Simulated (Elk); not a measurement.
**Elk on ErAl3 (Pm-3m, 4 atoms in the cell)**

The first run did not converge. Several remedies were tried. Method: DFT, PBEsol, all-electron FP-LAPW, Elk's shipped species files, APW+lo basis with extra local orbitals.

Input:

```
tasks
  0

xctype
  22

spinpol
  .true.

reducebf
  0.8

rgkmax
  8.0

gmaxvr
  16.0

nxlo
  2

lorbcnd
  .true.

lmaxi
  3

nempty
  12

stype
  0

swidth
  0.00367493

maxscl
  100

scale
  7.940799251

avec
    1.0000000000    0.0000000000    0.0000000000
    0.0000000000    1.0000000000    0.0000000000
    0.0000000000    0.0000000000    1.0000000000

sppath
  'species/'

atoms
  2
  'Er.in'
  1
  0.0000000000  0.0000000000  0.0000000000    0.0 0.0 -0.75
  'Al.in'
  3
  0.0000000000  0.5000000000  0.5000000000    0.0 0.0 0.0
  0.5000000000  0.0000000000  0.5000000000    0.0 0.0 0.0
  0.5000000000  0.5000000000  0.0000000000    0.0 0.0 0.0

ngridk
  5 5 5

vkloff
  0.5 0.5 0.5
```

Output (repeated stretches shortened):

```
│ Self-consistent loop started │
│ Loop number : 1 │
 total energy                :     -13516.9377244
 total moment                :    6.941937566
│ Loop number : 2 │
 total energy                :     -13532.2468435
 total moment                :    7.026955544
RMS change in Kohn-Sham potential (target) :    2.651785283     (  0.1000000000E-05)
Absolute change in total energy (target)   :    15.30911905     (  0.1000000000E-03)
│ Loop number : 3 │
 total energy                :     -13533.5523782
 total moment                :    7.007058347
RMS change in Kohn-Sham potential (target) :    2.612621267     (  0.1000000000E-05)
Absolute change in total energy (target)   :    5.132814462     (  0.1000000000E-03)
│ Loop number : 4 │
   [... lines left out ...]
Absolute change in total energy (target)   :   0.1570049824E-02 (  0.1000000000E-03)
│ Loop number : 98 │
 total energy                :     -13822.7937645
 total moment                :    2.434930315
RMS change in Kohn-Sham potential (target) :   0.4044997645E-04 (  0.1000000000E-05)
Absolute change in total energy (target)   :   0.2003752106E-02 (  0.1000000000E-03)
│ Loop number : 99 │
 total energy                :     -13822.8155901
 total moment                :    2.434483780
RMS change in Kohn-Sham potential (target) :   0.1661009077E-03 (  0.1000000000E-05)
Absolute change in total energy (target)   :   0.2132466357E-01 (  0.1000000000E-03)
│ Loop number : 100 │
Reached self-consistent loops maximum

Energies :
 Fermi                       :     0.273522898672
 xc effective B-field        :    -0.103854539050
 external B-field            :      0.00000000000
 total energy                :     -13822.8113449
 (external B-field energy excluded from total)

Density of states at Fermi energy :    385.8257127
 (states/Hartree/unit cell)

Estimated indirect band gap :   0.5175558192E-03
   [... lines left out ...]
Estimated direct band gap   :   0.1065832200E-02
   [... lines left out ...]
 interstitial                :    6.793642186
 muffin-tins (core leakage)
  species :    1 (Er)
   atom    1                 :    66.61229504     (  0.2269420108E-05)
  species :    2 (Al)
   atom    1                 :    11.19802092     (  0.4761745139E-03)
   atom    2                 :    11.19802092     (  0.4761745139E-03)
   atom    3                 :    11.19802092     (  0.4761745139E-03)
 total in muffin-tins        :    100.2063578
 total calculated charge     :    106.9700596
 total charge                :    107.0000000
 error                       :   0.2994037283E-01

Moments :
 interstitial                :  -0.4304045719E-01
 muffin-tins
  species :    1 (Er)
   atom    1                 :    2.514168553
  species :    2 (Al)
   atom    1                 :  -0.1218923390E-01
   atom    2                 :  -0.1218923390E-01
   atom    3                 :  -0.1218923390E-01
 total in muffin-tins        :    2.477600852
 total moment                :    2.434560395

│ Self-consistent loop stopped │
```

**Question.** Which changes of the SCF settings fix it?

**Answer.** Of the changes tried, only this one converged to a sensible state: stype: 0 → default; swidth: 0.00367493 Ha → 0.00734986 Ha.

| change | ending | iterations | energy (eV/atom) | net moment (μB/atom) |
|---|---|---|---|---|
| mixsdb: default → 8 | not converged | 100 | – | – |
| mrmtav: default → 1 | not converged | 100 | – | – |
| mixsdb: default → 20 | not converged | 100 | – | – |
| mixtype: default → 1; beta0: default → 0.7 | converged, but to a spurious solution | 29 | -93796.4303 | 0.00 |
| stype: 0 → default; swidth: 0.00367493 Ha → 0.00734986 Ha | converged | 33 | -94034.4609 | 0.61 |

The run with mixtype 1 met the convergence criteria but ended hundreds of eV per atom above the other converged run, and without a moment. That is far too much for a different magnetic order, so this change is no cure: compare the energy as well as the convergence flag.

The starting cell comes from a database of computed structures (which also holds hypothetical and non-ambient phases and stackings), without a prior relaxation at this level. Spin-orbit coupling is off.
